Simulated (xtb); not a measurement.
xtb 6.7.1, GFN2-xTB: Ti(OtBu)2(MeCp)2 (CC(C)(C)[O][Ti+2][O]C(C)(C)C.C[c-]1cccc1.C[c-]1cccc1), 55 atoms. The geometry is a generated start, not checked to be a minimum at this level.

```json
{
  "run_flags": "--grad",
  "method": "GFN2-xTB",
  "--acc": "1 (default)",
  "--etemp (K)": "300 (default)",
  "basis_functions": "130",
  "valence_electrons": "128"
}
```

Charge 0 and multiplicity 1 are set for this test and not shown to be the ground state.

One run each on 1 thread. Values of broydamp tried: 0.02, 0.05, 0.1, 0.2, 0.4 (default), 0.6, 0.8, 1.

Task: Predict the course of the SCC iterations along this series.

Result: Fewest SCC iterations, within one of each other: 0.2 with 14, 0.4 (default) with 14, 0.6 with 14, 0.8 with 14, 1 with 15. The count rises to 22 at 0.02. All converge to one solution.

```json
[
 {"broydamp": "0.02", "SCC iterations": "22", "end": "same solution"},
 {"broydamp": "0.05", "SCC iterations": "20", "end": "same solution"},
 {"broydamp": "0.1", "SCC iterations": "16", "end": "same solution"},
 {"broydamp": "0.2", "SCC iterations": "14", "end": "same solution"},
 {"broydamp": "0.4 (default)", "SCC iterations": "14", "end": "same solution"},
 {"broydamp": "0.6", "SCC iterations": "14", "end": "same solution"},
 {"broydamp": "0.8", "SCC iterations": "14", "end": "same solution"},
 {"broydamp": "1", "SCC iterations": "15", "end": "same solution"}
]
```
